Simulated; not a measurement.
Structure of amorphous In9Ga9Zn9O36 (periodic cell):

```
GaInZnO4
1.0
    9.51978     0.15878    -0.15201
    0.15878     9.63926    -0.06237
   -0.15201    -0.06237     9.50781
In Ga Zn O
9 9 9 36
Direct
  0.06806   0.45669   0.71538
  0.70532   0.84613   0.02429
  0.00955   0.64902   0.01331
  0.70555   0.22585   0.19302
  0.23480   0.93587   0.47263
  0.21657   0.84066   0.80369
  0.35900   0.69913   0.14662
  0.44956   0.39291   0.90604
  0.57423   0.70217   0.69995
  0.34215   0.34508   0.22806
  0.74066   0.59768   0.22132
  0.51319   0.15215   0.47195
  0.77433   0.45645   0.88851
  0.72414   0.94651   0.65381
  0.00199   0.20940   0.36627
  0.79885   0.27621   0.58910
  0.29982   0.18080   0.72988
  0.06817   0.54437   0.33225
  0.00209   0.98368   0.16179
  0.06701   0.28811   0.06778
  0.32569   0.62917   0.49640
  0.95313   0.72954   0.53572
  0.39202   0.06220   0.03454
  0.55979   0.44291   0.43509
  0.65863   0.12884   0.88197
  0.55768   0.81269   0.38976
  0.01170   0.07681   0.68479
  0.06752   0.89240   0.60365
  0.35206   0.45407   0.38874
  0.89590   0.65009   0.33157
  0.26702   0.22520   0.09065
  0.78806   0.61569   0.02552
  0.59693   0.29375   0.57744
  0.39759   0.48683   0.09578
  0.98441   0.42740   0.93909
  0.17503   0.06294   0.81298
  0.33862   0.11437   0.54910
  0.08679   0.36063   0.28106
  0.45364   0.17119   0.85721
  0.10999   0.58518   0.52344
  0.58635   0.53985   0.83392
  0.92178   0.17323   0.14762
  0.49249   0.20855   0.28599
  0.80295   0.11031   0.72181
  0.81024   0.19599   0.40502
  0.27204   0.37153   0.75539
  0.09935   0.03916   0.32919
  0.67797   0.31455   0.97349
  0.68297   0.43192   0.27388
  0.35706   0.77788   0.64853
  0.60875   0.97932   0.49347
  0.33053   0.86464   0.00374
  0.01857   0.25239   0.57730
  0.78683   0.76831   0.63176
  0.34890   0.79928   0.34766
  0.62116   0.04584   0.07306
  0.14768   0.64149   0.18560
  0.10791   0.65907   0.82471
  0.55236   0.63644   0.49329
  0.62250   0.89273   0.81740
  0.83794   0.43967   0.69717
  0.92810   0.86107   0.03064
  0.60220   0.74513   0.19612
```

Methods: PBE, scalar-relativistic without spin-orbit coupling; r2SCAN, scalar-relativistic without spin-orbit coupling; HSE06, scalar-relativistic without spin-orbit coupling. Neutral PBE cell, which sets geometry, pressure and energy: sampling: a 2×2×2 Γ-centred mesh; Fermi-Dirac width 0.02 eV; no spin polarisation. Exact exchange is cut at the faces of this 10 Å cell, which leaves hybrid gaps a finite-size error.

Preparation: random packing, a CHGNet melt and quench, and a DFT relaxation. O atoms were pushed apart during the dynamics, to hinder bonds among them. The hot cell started wider than the set density and was brought back towards it in steps. It is the lowest in DFT energy of 2 quenches. It is a model cell: composition and starting density were chosen by hand, and all elements were melted together. No dispersion term was used. Cooling ran many orders faster than in experiment, which tends to leave more defects and strain. Values belong to this one cell and scatter from quench to quench. Volume and shape were free in the relaxation.

Give the pressure, the energy against reference phases and the spacing of the highest filled and lowest empty levels.


```json
{
 "Pressure on a 2×2×2 Γ-centred mesh": "0.10 GPa",
 "Largest force and stress component on that mesh (the relaxation ran on the zone centre alone)": "0.05 eV/Å and 0.2 GPa",
 "Energy relative to spinel ZnGa2O4 + bixbyite In2O3 + wurtzite ZnO (lowest mix at this level among the phases computed, not always the ambient ones)": "0.165 eV/atom",
 "Level gap on a 2×2×2 Γ-centred mesh (PBE)": "0.82 eV",
 "Level gap at the zone centre (PBE)": "0.82 eV",
 "Level gap at the zone centre (r2SCAN)": "1.26 eV",
 "Level gap at the zone centre (HSE06)": "2.38 eV",
 "Distance between the nearest levels spread over more than a fifth of the atoms or a third of the atoms of their main element (six at least) (PBE, zone centre)": "0.93 eV"
}
```

At PBE and the zone centre, how localised are the states just below and above the Fermi level (participation number: the atoms over which a state spreads)?

The highest filled state is spread over 6.3 atoms' worth, largest on O29, with weights by element (charge in smoothed Voronoi cells) O 0.85, Zn 0.12, Ga 0.02. The lowest empty state is spread over 56.7 atoms' worth, largest on In7, with weights by element (charge in smoothed Voronoi cells) O 0.51, In 0.23, Zn 0.15.

At PBE the levels at the filled edge of the gap are localised (band-tail or defect states).

Bonds are counted up to In-In 3.12 Å, In-Ga 2.90 Å, In-Zn 2.90 Å, In-O 2.66 Å, Ga-Ga 2.68 Å, Ga-Zn 2.68 Å, Ga-O 2.34 Å, Zn-Zn 2.68 Å, Zn-O 2.52 Å, O-O 1.58 Å. Two cations that share two anions don't count as bonded, nor two that share one unless they lie closer than In-In 3.04 Å, In-Ga 2.82 Å, In-Zn 2.82 Å, Ga-Ga 2.61 Å, Ga-Zn 2.61 Å, Zn-Zn 2.61 Å.
